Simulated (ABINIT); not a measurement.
# Short convergence ladders for Pd (Fm-3m, 1 atom in the cell)

```yaml
crystal:
  lattice:
    - [0.00000, 1.95084, 1.95084]
    - [1.95084, 0.00000, 1.95084]
    - [1.95084, 1.95084, 0.00000]
  atoms:
    - { symbol: Pd, position: [0.00000, 0.00000, 0.00000] }
```

Base method: PBE, PAW (JTH v2.0 PBE PAW) (plane waves; ABINIT 10.0.3).

Base settings: pseudos = [Pd.GGA_PBE-JTH.xml]; ecut = 24 Ha; pawecutdg = 48 Ha; pawxcdev = 0; occopt = 3; tsmear = 0.1 eV; ngkpt = 8 8 8; nshiftk = 1; shiftk = 0 0 0; potentials = JTH v2.0 PBE PAW.

The count of work is k-points × plane waves × bands × iterations; it is no time. Core times come from one kind of shared machine, to one figure; runs under 30 s give none.

**Shifted k-point meshes**

In this ladder: shiftk = 0.5 0.5 0.5. In the primitive fcc cell this single shift breaks the mesh's cubic symmetry, so chksymbreak = 0 is set.

Only quantities that move along the ladder and can be compared are tabulated.

```csv
ngkpt,free energy less the last step's (meV/atom),pressure (GPa),count of work / last,core time / last (rough)
2 2 2,-295.46,3.15,0.0090,–
4 4 4,17.76,5.95,0.057,–
6 6 6,-2.94,5.43,0.17,0.4
8 8 8,2.15,5.80,0.34,0.8
10 10 10,0.80,5.67,0.55,1
12 12 12,0.00,5.68,1.0,1
```

Coarsest ngkpt that holds the pressure within 0.5 GPa of the last step, with all finer ones: 4 4 4, at 0.057 of the last step's count of work; the step before is off by 2.5 GPa.

Coarsest ngkpt that holds the free energy within 2 meV/atom of the last step, with all finer ones: 10 10 10; the step before is off by 2.1 meV/atom.

**The width of Fermi-Dirac smearing**

In this ladder: ngkpt = 13 13 13.

Narrow widths need finer meshes than wide ones, so the last steps can hold mesh noise.

Only quantities that move along the ladder and can be compared are tabulated; pressure and forces are left out.

```tsv
tsmear	free energy less the last step's (meV/atom)	core time / last (rough)
1 eV	-1534.07	0.7
0.5 eV	-466.10	1
0.3 eV	-185.07	0.9
0.1 eV	0.00	1
```

Widest tsmear that holds the free energy within 5 meV/atom: not settled: the last two steps still differ by 190 meV/atom, over half the tolerance, so the ladder does not show it.

**The SCF threshold**

The mesh stays at the base's, so the ladder's end is converged at best in this setting alone.

Only quantities that move along the ladder and can be compared are tabulated.

```csv
toldfe,free energy less the last step's (meV/atom),pressure (GPa),count of work / last,core time / last (rough)
0.0037 Ha,-23.79,-41.47,0.12,–
3.7e-05 Ha,-0.22,2.12,0.31,–
3.7e-07 Ha,0.00,6.23,0.49,0.5
3.7e-09 Ha,0.00,6.26,0.55,0.4
1e-09 Ha,0.00,6.26,0.57,0.5
3.7e-12 Ha,0.00,6.26,0.63,0.6
3.7e-14 Ha,0.00,6.26,1.0,1
```

Coarsest toldfe that holds the free energy within 5 meV/atom of the last step, with all finer ones: 3.7e-05 Ha, at 0.31 of the last step's count of work; the step before is off by 24 meV/atom.

Coarsest toldfe that holds the pressure within 0.05 GPa of the last step, with all finer ones: 3.7e-07 Ha; the step before is off by 4.1 GPa.

On the base run: the starting cell has typed, rounded lattice constants, without a prior relaxation at this level. Its lattice was rescaled by up to half a per cent. Spin polarisation is off. In the base run, with a pressure of about 6 GPa the cell is away from its equilibrium volume at this level.

Left out of this page: 2 runs of the series outside the window shown, repeating another row's setting, or not comparable.
